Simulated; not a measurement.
Starting structure for a constructed model of the (111) surface of silicon, (√3x√3)R30° Au adatom at T4 (bottom of the slab: 3 H on 3 bottom sites).

```xyz
28
Lattice="5.8018 3.3497 0.0000 -5.8018 3.3497 0.0000 0.0000 0.0000 30.0000" Properties=species:S:1:pos:R:3 pbc="T T T"
Si     0.0000     0.0000     9.7178
Si    -1.9339     3.3497     9.7178
Si     1.9339     3.3497     9.7178
Si    -3.8679     2.2331    10.5074
Si     0.0000     2.2331    10.5074
Si     3.8679     2.2331    10.5074
Si    -3.8679     2.2331    12.8759
Si     0.0000     2.2331    12.8759
Si     3.8679     2.2331    12.8759
Si    -1.9339     1.1166    13.6655
Si     1.9339     1.1166    13.6655
Si     0.0000     4.4662    13.6655
Si    -1.9339     1.1166    16.0341
Si     1.9339     1.1166    16.0341
Si     0.0000     4.4662    16.0341
Si     0.0000     0.0000    16.8236
Si    -1.9339     3.3497    16.8236
Si     1.9339     3.3497    16.8236
Si     0.0000     0.0000    19.1922
Si    -1.9339     3.3497    19.1922
Si     1.9339     3.3497    19.1922
Si    -3.8679     2.2331    19.9817
Si     0.0000     2.2331    19.9817
Si     3.8679     2.2331    19.9817
H      0.0000     0.0000     8.2378
H     -1.9339     3.3497     8.2378
H      1.9339     3.3497     8.2378
Au     0.0000     0.0000    21.7622
```

Computed with PBE (plane waves to 420 eV, PAW).

Slab: 28 atoms, 13.5 Å thick at the start with caps and adatoms (thin: gaps and levels are the slab's own); k 5x5x1, smearing 0.025 eV, dipole-corrected; 6 atoms held, the rest relaxed; held to the start's symmetry, so lower structures may exist; no spin (no spin-polarised run to compare, though such a face may carry moments), no spin-orbit, no U. Held atoms (counted from 1): 1, 2, 3, 4, 5, 6.

Problem. Which atoms move most when this structure relaxes, how far, and what energy is gained?

Solution. the energy falls by 0.72 eV. In PBE it is, or lies within 0.01 eV a 1x1 cell of, the lowest of the 2 structures of its composition computed so far; subsurface sites and larger cells were not tried. Moves over a fifth of the largest (Å, atoms counted from 1):

```csv
atom,Δx,Δy,Δz
Si19,0.00,0.00,-0.41
Si16,0.00,0.00,-0.30
Au28,0.00,0.00,-0.23
Si20,0.00,0.00,0.22
Si21,0.00,0.00,0.22
Si22,-0.16,0.09,-0.02
Si23,0.00,-0.19,-0.02
Si24,0.16,0.09,-0.02
Si17,0.00,0.00,0.13
Si18,0.00,0.00,0.13
```

Path of the relaxation:

```
step  E − E_final (eV)  largest force component (eV/Å)
----  ----------------  ------------------------------
1                0.717                           1.021
2                0.176                           0.943
3                0.006                           0.195
4                0.001                           0.042
5                0.000                           0.014
```
